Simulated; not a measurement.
**Response to strain in CdSiP2**

The parent structure is CdSiP$_{2}$ in the chalcopyrite structure (space group I-42d, No. 122; a = 5.724 Å, c = 10.582 Å). Axes: x, y, z lie along a, b, c of the conventional cell.

Strains are applied to the cell and any free atomic positions relax; under stress the whole cell relaxes.

The values are results of PBE, scalar-relativistic without spin-orbit coupling, not measurements.

Notes on the quantities. energy relative to the base: free energy F.

```json
[
 {"case": "base", "band gap": "1.42 eV", "electron mass": "0.70 mₑ along c, 0.28 mₑ across (at Γ)", "hole mass": "0.14 mₑ along c, 0.47 mₑ across (at Γ)", "energy relative to the base": "0 meV/atom", "volume per atom": "21.67 Å³"},
 {"case": "uniaxial strain ε_xx = +0.75 %", "band gap": "1.42 eV", "electron mass": "0.69 mₑ along z, 0.29 mₑ across (at Γ)", "hole mass": "0.13 mₑ along z, 0.47 mₑ across (at Γ)", "energy relative to the base": "+0.4 meV/atom", "volume per atom": "21.83 Å³"},
 {"case": "uniaxial strain ε_zz = −1.41 %", "band gap": "1.32 eV", "electron mass": "0.69 mₑ along z, 0.28 mₑ across (at Γ)", "hole mass": "0.14 mₑ along z, 0.45 mₑ across (at Γ)", "energy relative to the base": "+1.3 meV/atom", "volume per atom": "21.36 Å³"},
 {"case": "uniaxial stress, 0.5 GPa compression along z", "band gap": "1.36 eV", "electron mass": "0.69 mₑ along z, 0.29 mₑ across (at Γ)", "hole mass": "0.14 mₑ along z, 0.46 mₑ across (at Γ)", "energy relative to the base": "+0.3 meV/atom", "volume per atom": "21.61 Å³"},
 {"case": "tensor shear ε_yz = +1.20 %", "band gap": "1.39 eV", "electron mass": "0.69 mₑ along z, 0.28 mₑ across (at Γ)", "hole mass": "–", "energy relative to the base": "+2.1 meV/atom", "volume per atom": "21.67 Å³"},
 {"case": "uniaxial stress, 1 GPa tension along z", "band gap": "1.54 eV", "electron mass": "0.70 mₑ along z, 0.28 mₑ across (at Γ)", "hole mass": "0.13 mₑ along z, 0.49 mₑ across (at Γ)", "energy relative to the base": "+1.1 meV/atom", "volume per atom": "21.77 Å³"},
 {"case": "uniaxial stress, 2 GPa tension along z", "band gap": "1.66 eV", "electron mass": "0.72 mₑ along z, 0.28 mₑ across (at Γ)", "hole mass": "0.13 mₑ along z, 0.55 mₑ across (at Γ)", "energy relative to the base": "+4.1 meV/atom", "volume per atom": "21.88 Å³"}
]
```

Effective masses come from finite differences of ±0.01 Å⁻¹. Stability under load was not tested beyond the relaxation.
